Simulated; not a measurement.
**Short convergence ladders for SrF2 (Fm-3m, 3 atoms in the cell)**

```
SrF2
1.0
    0.00000     2.88550     2.88550
    2.88550     0.00000     2.88550
    2.88550     2.88550     0.00000
Sr F
1 2
Direct
  0.00000   0.00000   0.00000
  0.25000   0.25000   0.25000
  0.75000   0.75000   0.75000
```

Base method: PBE (plane waves, PAW).

Base settings: basis.ecutwfc = 420 eV; kpoints.mp_grid.grid = 7 7 7; hamiltonian.xc = pbe; hamiltonian.pseudopotentials = {kind: paw} (the program's default PAW files); scf.occupations.method = fermi_dirac; scf.occupations.width = 0.02 eV.

Core times come from one kind of shared machine, to one figure; runs under 30 s give none.

**Zone-centre phonons against the cutoff**

In this ladder: scf.occupations.method = fixed; scf.occupations.width = default; phonons.method = dfpt; phonons.dielectric = true; phonons.rigid_motions = translations.

The mesh stays at the base's, so the ladder's end is converged at best in this setting alone.

Frequencies are those of the unrelaxed cell, without the LO-TO term of polar crystals.

Only quantities that move along the ladder and can be compared are tabulated.

ε∞ and Born charges come from denser meshes that the program picks itself.

```tsv
basis.ecutwfc	highest zone-centre frequency (cm⁻¹)	lowest optical frequency (cm⁻¹)	largest Born charge (mean of the diagonal) (e)	mean ε∞
210 eV	326.3	158.7	2.342	2.232
250 eV	301.9	228.2	2.391	2.247
295 eV	265.7	228.1	2.422	2.248
355 eV	292.2	217.5	2.420	2.253
420 eV	290.4	218.9	2.420	2.254
505 eV	290.4	219.2	2.420	2.255
630 eV	290.3	219.2	2.420	2.255
```

Coarsest basis.ecutwfc that holds the lowest optical frequency within 10 cm⁻¹ of the last step, with all finer ones: 250 eV; the step before is off by 61 cm⁻¹.

Coarsest basis.ecutwfc that holds the mean ε∞ within 0.02 of the last step, with all finer ones: 250 eV; the step before is off by 0.023.

Coarsest basis.ecutwfc that holds the highest zone-centre frequency within 1 cm⁻¹ of the last step, with all finer ones: 420 eV; the step before is off by 2.0 cm⁻¹.

**The q mesh of the phonons**

In this ladder: kpoints.mp_grid.grid = 12 12 12; scf.occupations.method = fixed; scf.occupations.width = default; phonons.method = dfpt; phonons.dielectric = true; phonons.rigid_motions = translations.

Only quantities that move along the ladder and can be compared are tabulated.

Thermal sums run over frequencies interpolated from this q mesh.

| phonons.qmesh | zero-point energy (meV/atom) | vibrational free energy at 300 K (meV/atom) | core time / last (rough) |
|---|---|---|---|
| 1 1 1 | 38.62 | -3.15 | 0.2 |
| 2 2 2 | 40.36 | 0.82 | 0.4 |
| 3 3 3 | 40.26 | 0.15 | 1 |

Coarsest phonons.qmesh that holds the vibrational free energy at 300 K within 2 meV/atom of the last step, with all finer ones: 2 2 2, at about 0.4 of the last step's time; the step before is off by 3.3 meV/atom.

Coarsest phonons.qmesh that holds the zero-point energy within 1 meV/atom of the last step, with all finer ones: 2 2 2, at about 0.4 of the last step's time; the step before is off by 1.6 meV/atom.

On the base run: the starting cell has typed, rounded lattice constants, without a prior relaxation at this level. Its lattice was rescaled by up to half a per cent. In the base run, with a pressure of about 3 GPa the cell is away from its equilibrium volume at this level.

Keys are those of the program.
